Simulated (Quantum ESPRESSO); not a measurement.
A self-consistent single point of a (101) slab of Pb (cut from a parent of space group no. 225; 12 atoms in the cell) with Quantum ESPRESSO.

Level of theory: PBE, GBRV 1.5 ultrasoft (PBE) pseudopotentials (plane waves; Quantum ESPRESSO).

```
Pb
1.0
    5.11076     0.00000     0.00000
    0.00000     7.22770     0.00000
    0.00000     0.00000    22.82030
Pb
12
Direct
  0.00000   0.62500   0.38405
  0.50000   0.37500   0.30674
  0.00000   0.12500   0.38405
  0.50000   0.87500   0.30674
  0.00000   0.12500   0.53865
  0.50000   0.87500   0.46135
  0.00000   0.62500   0.53865
  0.50000   0.37500   0.46135
  0.00000   0.62500   0.69326
  0.50000   0.37500   0.61595
  0.00000   0.12500   0.69326
  0.50000   0.87500   0.61595
```

Reference input (self-consistent single point, DFT, PBE, plane waves, GBRV 1.5 ultrasoft (PBE) pseudopotentials): ecutwfc = 40 Ry; ecutrho = 200 Ry; occupations = smearing; smearing = marzari-vanderbilt; degauss = 0.0147 Ry; potentials = {Pb: pb_pbe_v1.uspp.F.UPF}; K_POINTS = automatic 4 3 1 0 0 0; tefield = true; dipfield = true; edir = 3; emaxpos = 0.97; eopreg = 0.05. This run's input differs from it in these lines:

```diff
@@ -44,3 +44,3 @@
 K_POINTS {automatic}
-4 3 1  0 0 0
+4 3 1  1 1 0
 CELL_PARAMETERS {angstrom}
```

Log, with long lists cut:

```
     Self-consistent Calculation

     iteration #  1     ecut=    40.00 Ry     beta= 0.30

---- Real-time Memory Report at c_bands before calling an iterative solver
           930 MiB given to the printing process from OS
           448 MiB allocation reported by mallinfo(arena+hblkhd)
------------------

     Threshold (ethr) on eigenvalues was too large:
     Diagonalizing with lowered threshold

---- Real-time Memory Report at c_bands before calling an iterative solver
          1285 MiB given to the printing process from OS
           457 MiB allocation reported by mallinfo(arena+hblkhd)
------------------

   [... lines left out ...]
          1370 MiB given to the printing process from OS
           542 MiB allocation reported by mallinfo(arena+hblkhd)
------------------

     negative rho (up, down):  2.008E-01 0.000E+00

     Adding external electric field

     Computed dipole along edir(3) :
        Elec. dipole          0.0800 Ry au,          0.2034 Debye
        Ion. dipole           0.0800 Ry au,          0.2034 Debye
        Dipole                0.0001 Ry au,          0.0001 Debye
        Dipole field          0.0000 Ry au,

        Potential amp.       -0.0000 Ry
        Total length         40.9679 bohr
     End of self-consistent calculation

     the Fermi energy is     2.7461 ev

!    total energy              =   -1969.74297151 Ry
     estimated scf accuracy    <          1.9E-11 Ry
     smearing contrib. (-TS)   =      -0.00230257 Ry
     internal energy E=F+TS    =   -1969.74066895 Ry

     electric field correction =       0.00000000 Ry

     convergence has been achieved in  18 iterations

     negative rho (up, down):  2.008E-01 0.000E+00

     Forces acting on atoms (cartesian axes, Ry/au):

     atom    1 type  1   force =    -0.00000032    0.00000013   -0.00199523
     atom    2 type  1   force =     0.00000012   -0.00000043    0.01364720
     atom    3 type  1   force =    -0.00000033    0.00000008   -0.00199603
     atom    4 type  1   force =     0.00000007    0.00000030    0.01364759
   [... lines left out ...]
     atom    9 type  1   force =     0.00000006   -0.00000001   -0.01364250
     atom   10 type  1   force =     0.00000005    0.00000003    0.00199238
     atom   11 type  1   force =     0.00000011   -0.00000002   -0.01364252
     atom   12 type  1   force =     0.00000008   -0.00000009    0.00199229

     Total force =     0.032701     Total SCF correction =     0.000018

   JOB DONE.
```

The run converged in 18 iterations. Against the reference run the free energy hardly moves (within 1 meV/atom) and the largest force goes from 0.417 to 0.351 eV/Å. The steady energy doesn't mean that the k-mesh is converged: the forces on the second layer from each face fall from 0.342 to 0.051 eV/Å, and those on the two middle layers change sign. Both meshes are too coarse for reliable forces.

The starting cell comes from a database of computed structures (which also holds hypothetical and non-ambient phases and stackings), without a prior relaxation at this level. The slab is cut from that crystal, and its faces are unrelaxed. Its lattice was rescaled in the plane by a random factor within 2.5 % of one.

Cost on one core of a shared machine: roughly 8 min.
